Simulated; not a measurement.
**(CsSnBr3)3/(CsGeI3)4 cubic perovskite (001) superlattice on CsSnBr3 (CsSnBr3 and CsGeI3 held in this type, which need not be the stable form; untilted, as the cell's symmetry holds it, where a distortion can lie lower; ending in P4mm with a mean c/a of 1.01, so no longer cubic)**

A (001) superlattice of 3 unit cells of CsSnBr3 and 4 of CsGeI3 (both in the cubic perovskite type), in-plane lattice that of CsSnBr3; the cell holds Cs7Br9Sn3I12Ge4 (CsSnBr3 and CsGeI3 held in this type, which need not be the stable form; untilted, as the cell's symmetry holds it, where a distortion can lie lower; ending in P4mm with a mean c/a of 1.01, so no longer cubic).

Calculation: PBE (plane waves to 420 eV, PAW). No spin–orbit coupling; with elements this heavy it can move edges by tenths of an eV. Its k-point mesh 5×5×1, Fermi–Dirac width 0.01 eV.

* **period**: 41.81 Å
* **in-plane lattice vector**: 5.890 Å
* **strain of bulk CsGeI3 held on this lattice, in plane and along the normal**: -1.64 %, then +0.65 %
* **PBE gap of the superlattice over the mesh and listed points off it**: 0.69 eV

```yaml
crystal:
  lattice:
    - [5.89000, 0.00000, 0.00000]
    - [0.00000, 5.89000, 0.00000]
    - [0.00000, 0.00000, 41.81231]
  atoms:
    - { symbol: Cs, position: [0.00000, 0.00000, 0.00127] }
    - { symbol: Br, position: [0.50000, 0.50000, 0.99756] }
    - { symbol: Sn, position: [0.50000, 0.50000, 0.06766] }
    - { symbol: Br, position: [0.50000, 0.00000, 0.06913] }
    - { symbol: Br, position: [0.00000, 0.50000, 0.06913] }
    - { symbol: Cs, position: [0.00000, 0.00000, 0.13860] }
    - { symbol: Br, position: [0.50000, 0.50000, 0.13828] }
    - { symbol: Sn, position: [0.50000, 0.50000, 0.20859] }
    - { symbol: Br, position: [0.50000, 0.00000, 0.20876] }
    - { symbol: Br, position: [0.00000, 0.50000, 0.20876] }
    - { symbol: Cs, position: [0.00000, 0.00000, 0.27903] }
    - { symbol: Br, position: [0.50000, 0.50000, 0.27909] }
    - { symbol: Sn, position: [0.50000, 0.50000, 0.34911] }
    - { symbol: Br, position: [0.50000, 0.00000, 0.34834] }
    - { symbol: Br, position: [0.00000, 0.50000, 0.34834] }
    - { symbol: Cs, position: [0.00000, 0.00000, 0.42126] }
    - { symbol: I, position: [0.50000, 0.50000, 0.42465] }
    - { symbol: Ge, position: [0.50000, 0.50000, 0.49683] }
    - { symbol: I, position: [0.50000, 0.00000, 0.49597] }
    - { symbol: I, position: [0.00000, 0.50000, 0.49597] }
    - { symbol: Cs, position: [0.00000, 0.00000, 0.56863] }
    - { symbol: I, position: [0.50000, 0.50000, 0.56892] }
    - { symbol: Ge, position: [0.50000, 0.50000, 0.64108] }
    - { symbol: I, position: [0.50000, 0.00000, 0.64105] }
    - { symbol: I, position: [0.00000, 0.50000, 0.64105] }
    - { symbol: Cs, position: [0.00000, 0.00000, 0.71331] }
    - { symbol: I, position: [0.50000, 0.50000, 0.71340] }
    - { symbol: Ge, position: [0.50000, 0.50000, 0.78550] }
    - { symbol: I, position: [0.50000, 0.00000, 0.78571] }
    - { symbol: I, position: [0.00000, 0.50000, 0.78571] }
    - { symbol: Cs, position: [0.00000, 0.00000, 0.85801] }
    - { symbol: I, position: [0.50000, 0.50000, 0.85800] }
    - { symbol: Ge, position: [0.50000, 0.50000, 0.93010] }
    - { symbol: I, position: [0.50000, 0.00000, 0.93091] }
    - { symbol: I, position: [0.00000, 0.50000, 0.93091] }
```
